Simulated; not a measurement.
The reference is Mg₂OsH₆ (space group Fm-3m, No. 225; a = 6.6798 Å; a cell from a computed database, its experimental status unchecked). Axes: x, y, z lie along the cube axes.

Method: plane-wave PAW DFT at the PBE level (unnamed code 420 eV), scalar-relativistic without spin-orbit coupling, earlier PAW set.

A first run, uniaxial strain ε_zz = +0.40 %, gives secant values C11 ≈ 150 GPa and C12 ≈ 41 GPa from its stress. A second run applies isotropic strain +2.90 %.

**Question.** What does linear elasticity predict for the bulk modulus −ΔP/(ΔV/V₀) in the second run, and what does the run give?

**Answer.** Linear elasticity: (C11 + 2 C12)/3 = 77 GPa. The run gives 63 GPa; any difference comes from nonlinear terms at these strains and numerical noise.

Whether these cells are dynamically stable was not tested.
